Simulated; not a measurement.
**What pressure 9 GPa does to VN**

Take VN in the rock salt structure (space group Fm-3m, No. 225; a = 4.103 Å; weakly magnetic (sensitive to the mesh)) as the base.

One thing is altered: a hydrostatic pressure of 9 GPa.

Calculations: r2SCAN/PAW, scalar-relativistic without spin-orbit coupling. Settings: 19×19×19 k-points, 0.05 eV Fermi–Dirac smearing.

```yaml
volume_per_atom: 8.41 Å³ (base 8.63 Å³)
density: 6.42 g/cm³ (base 6.25 g/cm³)
lattice_parameter_a: 7.684 bohr (base 7.753 bohr)
shortest_interatomic_distance: 3.842 bohr (base 3.877 bohr)
band_gap: zero (base zero)
magnetic_state: weakly magnetic (sensitive to the mesh) (base weakly magnetic (sensitive to the mesh))
largest_site_moment: 0.18 μB (base 0.30 μB)
```

Final structure:

```
VN
1.0
    0.00000     2.03321     2.03321
    2.03321     0.00000     2.03321
    2.03321     2.03321     0.00000
N V
1 1
Direct
  0.00000   0.00000   0.00000
  0.50000   0.50000   0.50000
```

Cost of the whole job for the changed cell (relaxation, final SCF and bands): very roughly 2.5 core-minutes.

Other magnetic orders, which the real material may have, were not ruled out. Load acts through the strain it causes; cell and atoms are relaxed under it. No phonon test of stability was made. Competing high-pressure phases were not computed. Starting moments died away, wholly or in part, for the base; another magnetic solution may exist.
